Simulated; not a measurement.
Band offset of GaAs/AlAs (0001) on GaAs by the potential line-up, from a (0001) superlattice of 11 layers of GaAs and 7 of AlAs (both in the wurtzite type), in-plane lattice that of GaAs; the cell holds Ga11As18Al7 (GaAs and AlAs held in this type, which need not be the stable form). Offsets are the edge of AlAs less that of GaAs.

Values marked by level come from PBE (plane waves to 420 eV, PAW); HSE06 (plane waves to 420 eV, PAW). Geometries and values that name no level are of the first. Spin–orbit coupling is left out; PBE gaps are too small against experiment. Its k-point mesh 9×9×1, Fermi–Dirac width 0.01 eV. HSE06 ran on meshes of its own (6×6×3); its edges and gaps are taken over the mesh and over extra points off it, mostly where PBE has its edges.

| quantity (eV) | GaAs | AlAs |
|---|---|---|
| valence edge over the bulk's mean potential (HSE06) | 1.294 | 0.696 |
| conduction edge over the same (HSE06) | 2.304 | 3.088 |

In the superlattice the mean electrostatic potential energy in AlAs lies +0.117 eV against that in GaAs (PBE).

### Question
Work out the offsets and the type of alignment.

### Answer
Valence: 0.696 − (1.294) + (+0.117) = -0.481 eV. Conduction: 3.088 − (2.304) + (+0.117) = +0.901 eV. The junction is type I (straddling).
